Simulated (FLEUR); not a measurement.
A self-consistent single point of LiAlO2 (R-3m, 4 atoms in the cell) with FLEUR.

Method: LDA (Perdew-Zunger), all-electron FLAPW (FLEUR), scalar-relativistic valence.

```yaml
crystal:
  lattice:
    - [1.39661, 0.80634, 4.70567]
    - [-1.39661, 0.80634, 4.70567]
    - [0.00000, -1.61267, 4.70567]
  atoms:
    - { symbol: Li, position: [0.00000, 0.00000, 0.00000] }
    - { symbol: Al, position: [0.50000, 0.50000, 0.50000] }
    - { symbol: O, position: [0.23860, 0.23860, 0.23860] }
    - { symbol: O, position: [0.76140, 0.76140, 0.76140] }
```

Reference input (self-consistent single point, DFT, PBEsol, all-electron FLAPW (FLEUR), scalar-relativistic valence): Kmax = 4.5 1/bohr; GmaxXC = 15.8 1/bohr; xcFunctional = PBEs; jspins = 1; l_soc = F; mode = hist; fermiSmearingEnergy = 0.0001 Htr; mesh (inpgen div1-3) = 9 9 9; inpgen gamma flag = false; Gmax = 15.8 1/bohr; numbands = 0; maxIterBroyd = 25. This run's input differs from it in these lines:

```diff
@@ -16,3 +16,3 @@
 &comp jspins=1 /
-&exco xctyp='PBEs' /
+&exco xctyp='pz' /
 &kpt div1=9 div2=9 div3=9 /
@@ -29,3 +29,3 @@
       <coreElectrons ctail="T" frcor="F" kcrel="0" coretail_lmax="0"/>
-      <xcFunctional name="PBEs" relativisticCorrections="F"/>
+      <xcFunctional name="pz" relativisticCorrections="F"/>
       <magnetism jspins="1"/>
```

Output (repeated stretches shortened):

```
 Iteration:     1   Distance:      24.85089595 me/bohr^3
 Iteration:     2   Distance:      21.57802616 me/bohr^3
 Iteration:     3   Distance:       7.96439908 me/bohr^3
 Iteration:     4   Distance:       4.07489703 me/bohr^3
 Iteration:     5   Distance:       0.77003476 me/bohr^3
   [... 6 lines left out ...]
 Iteration:    12   Distance:       0.00133312 me/bohr^3
 Iteration:    13   Distance:       0.00006466 me/bohr^3
 Iteration:    14   Distance:       0.00006280 me/bohr^3
 Iteration:    15   Distance:       0.00000866 me/bohr^3
 Reset of history
 Run finished successfully
 Stop message:
   Structural relaxation: new displacements generated

[file out, last iteration]
             iter=     16
[...]
          total density-effective poten   -6.0345487095E+02
          total charge density-energy d   -3.5858364419E+01
 Updated energy parameters for spin:           1
[...]
 fermi energy and band-weighting factors:

[...]
FERMIE:
          first approx. to ef    (T=0)  :   0.187817 htr   (energy of the highest occ. eigenvalue)
          number of occ. states  (T=0)  :        680
          first approx. to seigv (T=0)  :  -0.534265 htr
          sum of weights of occ. states :   8.000000
          sum of semicore charge        :   0.000000 e
FERHIS:  Fermi-Energy by histogram:
          bandgap                     :   0.243739 htr
   [... lines left out ...]
          charge neutrality (T=0)     :   0.000000    (zero if the highest occ. eigenvalue is "entirely" occupied)
 Direct bandgap for spin            1 :   0.24877906854940138       Htr
 ---->    free energy=                      -399.2161917269 htr
   [... lines left out ...]
 TOTAL FORCE FOR ATOM TYPE=  1  X=  0.000   Y=  0.000   Z=  0.000
                       FX_TOT= 0.000000 FY_TOT= 0.000000 FZ_TOT= 0.000000
 TOTAL FORCE FOR ATOM TYPE=  2  X=  0.000   Y=  0.000   Z= 13.339
                       FX_TOT= 0.000000 FY_TOT= 0.000000 FZ_TOT= 0.000000
 TOTAL FORCE FOR ATOM TYPE=  3  X=  0.000   Y=  0.000   Z=  6.365
                       FX_TOT= 0.000000 FY_TOT= 0.000000 FZ_TOT=-0.000255
```

The run converged in 15 iterations. FLEUR gives forces in its relaxation mode, with a further iteration, so its stop message speaks of a relaxation. Against the reference run the largest force goes from 0.183 to 0.013 eV/Å and the gap on the mesh goes from 6.596 to 6.632 eV.

The starting cell comes from a database of computed structures (which also holds hypothetical and non-ambient phases and stackings), without a prior relaxation at this level. Values depend on the basis (sphere radii, cutoffs, local orbitals), which need not be converged.

Cost on one core of a shared machine: roughly 2 min.
